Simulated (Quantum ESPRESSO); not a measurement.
## Convergence series on a (111) slab of CsPbBr3 (cut from a parent of space group no. 221; 10 atoms in the cell)

```xyz
10
Lattice="8.2864 0.0000 0.0000 -4.1432 7.1763 0.0000 0.0000 0.0000 21.1516" Properties=species:S:1:pos:R:3 pbc="T T T"
Cs     7.8847     4.5523     9.7172
Cs     3.7415     2.1602    13.1516
Pb     3.7415     2.1602     8.0000
Pb    12.0280     6.9443    11.4344
Br     3.7415     4.5523     9.7172
Br     1.6699     0.9641     9.7172
Br     5.8131     0.9641     9.7172
Br     7.8847     2.1602    13.1516
Br     9.9564     5.7483    13.1516
Br     5.8131     5.7483    13.1516
```

Level of theory: PBEsol, GBRV 1.5 ultrasoft (PBESOL) pseudopotentials (plane waves; Quantum ESPRESSO).

The starting cell comes from a database of computed structures (which also holds hypothetical and non-ambient phases and stackings), without a prior relaxation at this level. The slab is cut from that crystal, and its faces are unrelaxed. Its lattice was rescaled in the plane by a random factor within 2.5 % of one. Spin-orbit coupling is off. Spin polarisation is off, though cut faces can carry moments; a gap of a slab can lie between surface states. In the base run, forces exceed 1 eV/Å.

Held fixed: ecutwfc = 40 Ry; ecutrho = 200 Ry; occupations = smearing; smearing = gaussian; degauss = 0.019992 Ry; potentials = {Cs: cs_pbesol_v1.uspp.F.UPF, Pb: pb_pbesol_v1.uspp.F.UPF, Br: br_pbesol_v1.4.uspp.F.UPF}; K_POINTS = automatic 2 2 1 0 0 0; tefield = true; dipfield = true; edir = 3; emaxpos = 0.97; eopreg = 0.05; eamp = 0; conv_thr = 1e-10 Ry; mixing_beta = 0.2.

ΔF is the free energy per atom less that of the last row (28.0).

The series runs over vacuum between outermost atoms (Å) = 3.0; 4.0; 5.0; 6.0; 8.0; 10.0; 12.0; 15.0; 16.0; 18.0; 22.0; 28.0.

Task: From which setting on does the largest force stay within 0.01 eV/Å of the last one?

Result: From vacuum between outermost atoms (Å) = 8.0 on; the one before it is off by 0.012 eV/Å. The value it settles on is 2.592 eV/Å at this level of theory and with the other settings as held.

```json
[
 {"vacuum between outermost atoms (Å)": "3.0", "ΔF (meV/atom)": "34.9", "largest force (eV/Å)": "3.496", "gap on the mesh (eV)": "2.016", "plane waves": "13968", "iterations": "24"},
 {"vacuum between outermost atoms (Å)": "4.0", "ΔF (meV/atom)": "-11.8", "largest force (eV/Å)": "2.326", "gap on the mesh (eV)": "1.428", "plane waves": "15683", "iterations": "22"},
 {"vacuum between outermost atoms (Å)": "5.0", "ΔF (meV/atom)": "-1.13", "largest force (eV/Å)": "2.532", "gap on the mesh (eV)": "1.260", "plane waves": "17420", "iterations": "24"},
 {"vacuum between outermost atoms (Å)": "6.0", "ΔF (meV/atom)": "0.76", "largest force (eV/Å)": "2.579", "gap on the mesh (eV)": "1.220", "plane waves": "19135", "iterations": "21"},
 {"vacuum between outermost atoms (Å)": "8.0", "ΔF (meV/atom)": "0.32", "largest force (eV/Å)": "2.591", "gap on the mesh (eV)": "1.210", "plane waves": "22539", "iterations": "22"},
 {"vacuum between outermost atoms (Å)": "10.0", "ΔF (meV/atom)": "0.05", "largest force (eV/Å)": "2.591", "gap on the mesh (eV)": "1.210", "plane waves": "25989", "iterations": "24"},
 {"vacuum between outermost atoms (Å)": "12.0", "ΔF (meV/atom)": "-0.01", "largest force (eV/Å)": "2.591", "gap on the mesh (eV)": "1.210", "plane waves": "29501", "iterations": "24"},
 {"vacuum between outermost atoms (Å)": "15.0", "ΔF (meV/atom)": "-0.01", "largest force (eV/Å)": "2.591", "gap on the mesh (eV)": "1.210", "plane waves": "34589", "iterations": "27"},
 {"vacuum between outermost atoms (Å)": "16.0", "ΔF (meV/atom)": "-0.01", "largest force (eV/Å)": "2.591", "gap on the mesh (eV)": "1.210", "plane waves": "36292", "iterations": "28"},
 {"vacuum between outermost atoms (Å)": "18.0", "ΔF (meV/atom)": "-0.01", "largest force (eV/Å)": "2.591", "gap on the mesh (eV)": "1.210", "plane waves": "39744", "iterations": "24"},
 {"vacuum between outermost atoms (Å)": "22.0", "ΔF (meV/atom)": "-0.02", "largest force (eV/Å)": "2.591", "gap on the mesh (eV)": "1.210", "plane waves": "46588", "iterations": "34"},
 {"vacuum between outermost atoms (Å)": "28.0", "ΔF (meV/atom)": "0.00", "largest force (eV/Å)": "2.592", "gap on the mesh (eV)": "1.210", "plane waves": "56875", "iterations": "26"}
]
```

The gap is read on the k-point mesh of the run and can differ from the gap over the whole zone at this level.
